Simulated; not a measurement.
Subject: the energy of one form of WO3 over another. The value is E(A) − E(B), in meV per atom.

A: WO3 (P2₁/c), 16 atoms in the cell; this is a cell whose start was taken from, or built on, an entry of a structure database, and that this text hasn't matched to a measured one; spin state with PBE: run without spin, k-point mesh 8×6×6 on the run's own vectors.
```
CELL_PARAMETERS angstrom
      0.00000    -5.36166     0.00000
     -5.38239     0.00000    -0.06318
      0.11298     0.00000    -7.87369
ATOMIC_POSITIONS crystal
  W  0.72935 0.25082 0.28190
  W  0.27065 0.74918 0.71810
  W  0.22935 0.74918 0.21810
  W  0.77065 0.25082 0.78190
  O  0.99111 0.50939 0.76632
  O  0.00889 0.49061 0.23368
  O  0.49111 0.49061 0.73368
  O  0.50889 0.50939 0.26632
  O  0.27961 0.74963 0.99621
  O  0.72039 0.25037 0.00379
  O  0.77961 0.25037 0.50379
  O  0.22039 0.74963 0.49621
  O  0.99676 0.99667 0.23378
  O  0.00324 0.00333 0.76622
  O  0.49676 0.00333 0.26622
  O  0.50324 0.99667 0.73378
```

B: WO3 (P4/nmm), 8 atoms in the cell; spin state with PBE: run without spin, k-point mesh 8×6×6 on the run's own vectors.
```yaml
crystal:
  lattice:
    - [0.00000, 0.00000, 4.01369]
    - [5.34326, 0.00000, 0.00000]
    - [0.00000, 5.34326, 0.00000]
  atoms:
    - { symbol: W, position: [0.93158, 0.50000, 0.00000] }
    - { symbol: W, position: [0.06842, 0.00000, 0.50000] }
    - { symbol: O, position: [0.49511, 0.50000, 0.00000] }
    - { symbol: O, position: [0.50489, 0.00000, 0.50000] }
    - { symbol: O, position: [0.00000, 0.25000, 0.25000] }
    - { symbol: O, position: [0.00000, 0.25000, 0.75000] }
    - { symbol: O, position: [0.00000, 0.75000, 0.75000] }
    - { symbol: O, position: [0.00000, 0.75000, 0.25000] }
```

Computed with an electronic-structure code (plane waves, PAW), the program's default PAW set, cutoff 420 eV. The structures are at rest with PBE; other levels are single points on them. HSE06 runs on coarser k-point meshes, mended by the PBE difference between the two meshes. Neutral cells; Fermi-Dirac smearing of at most 0.05 eV in the solids, energies taken to zero width. The lattices are those relaxed with PBE, so at other levels the solids can be strained. A dispersion term (D3(BJ), or D4 for r2SCAN) was computed beside these levels and is taken off wherever the name lacks it. Static lattices, no vibrational contributions. Cells are local rest points, mostly with their start's symmetry. Spin-orbit coupling is left out. No Hubbard U is applied.

### Question
Predict the value from HSE06.

### Answer
-5 meV/atom for A less B, so WO3 (P2₁/c) (A) lies lower.

The program is a first-principles code.
